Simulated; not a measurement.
Converging the k-point mesh: NiSi2 (I4mm, 3 atoms in the cell)

```yaml
crystal:
  lattice:
    - [0.00000, 2.69688, 2.69688]
    - [2.69688, 0.00000, 2.69688]
    - [2.69688, 2.69688, 0.00000]
  atoms:
    - { symbol: Si, position: [0.25000, 0.25000, 0.25000] }
    - { symbol: Si, position: [0.75000, 0.75000, 0.75000] }
    - { symbol: Ni, position: [0.00927, 0.00927, 0.99073] }
```

Method of the run: PBE (plane waves, PAW).

Base settings: basis.ecutwfc = 30.9 Ry; kpoints.mp_grid.grid = 11 11 11; hamiltonian.xc = pbe; hamiltonian.pseudopotentials = {kind: paw} (the program's default PAW files); scf.occupations.method = gaussian; scf.occupations.width = 0.0073 Ry.

The second cell is the first with its lattice scaled by 0.98.

Only quantities that move along the ladder and can be compared are tabulated.

The count of work is k-points × plane waves × bands × iterations; it is no time. Core times come from one kind of shared machine, to one figure; runs under 30 s give none.

The starting cell has typed, rounded lattice constants, without a prior relaxation at this level. Its lattice was rescaled by up to half a per cent. One atom was moved a little off its site on purpose. Spin polarisation is off. In the base run, with a pressure of about 5 GPa the cell is away from its equilibrium volume at this level. The program's pressure includes its estimate of the finite-basis (Pulay) stress.

Steps (kpoints.mp_grid.grid): 2 2 2; 3 3 3; 4 4 4; 5 5 5; 6 6 6; 7 7 7; 8 8 8; 9 9 9; 10 10 10; 11 11 11; 12 12 12; 14 14 14; 15 15 15; 17 17 17; 19 19 19; 21 21 21; 23 23 23; 25 25 25; 28 28 28; 31 31 31; 34 34 34.

### Question
What is the coarsest kpoints.mp_grid.grid that holds the pressure within 0.1 GPa of the last step, with all finer ones?

### Answer
15 15 15, at 0.10 of the last step's count of work; the step before is off by 0.11 GPa.

### Question
What is the coarsest kpoints.mp_grid.grid that holds the energy of the compressed cell less the first within 1 meV/atom of the last step, with all finer ones?

### Answer
10 10 10, at 0.036 of the last step's count of work; the step before is off by 1.6 meV/atom.

### Question
What is the coarsest kpoints.mp_grid.grid that holds the free energy within 2 meV/atom of the last step, with all finer ones?

### Answer
8 8 8, at 0.018 of the last step's count of work; the step before is off by 5.2 meV/atom.

```csv
kpoints.mp_grid.grid,free energy less the last step's (meV/atom),energy of the compressed cell less the first (meV/atom),pressure (GPa),largest difference of a force vector from the last step's (eV/Å),count of work / last,core time / last (rough)
2 2 2,384.08,63.73,6.89,0.165,0.0016,–
3 3 3,100.45,39.72,2.41,0.075,0.0018,–
4 4 4,38.21,50.30,5.61,0.004,0.0039,–
5 5 5,14.62,51.82,5.22,0.018,0.0054,–
6 6 6,1.56,51.85,5.17,0.000,0.0090,–
7 7 7,-5.15,48.09,4.40,0.005,0.014,–
8 8 8,0.97,45.65,4.27,0.007,0.018,–
9 9 9,0.33,49.81,5.11,0.002,0.026,–
10 10 10,-0.40,49.12,4.66,0.004,0.036,–
11 11 11,0.10,48.31,4.59,0.001,0.044,–
12 12 12,0.49,47.31,4.44,0.004,0.057,–
14 14 14,0.06,48.57,4.72,0.002,0.086,–
15 15 15,-0.56,48.47,4.57,0.003,0.10,–
17 17 17,-0.02,48.45,4.68,0.001,0.14,–
19 19 19,0.06,48.11,4.57,0.001,0.19,–
21 21 21,0.07,48.21,4.63,0.001,0.26,–
23 23 23,0.00,48.20,4.61,0.001,0.33,0.6
25 25 25,-0.05,48.29,4.60,0.000,0.42,0.6
28 28 28,0.04,48.15,4.61,0.000,0.58,0.7
31 31 31,0.00,48.21,4.61,0.000,0.77,1
34 34 34,0.00,48.24,4.61,0.000,1.0,1
```

Two neighbours can agree and both be off: 5 5 5 and 6 6 6 differ by 0.03 meV/atom in the energy of the compressed cell less the first, yet lie about 3.6 meV/atom from the last step.

Keys are those of the program.
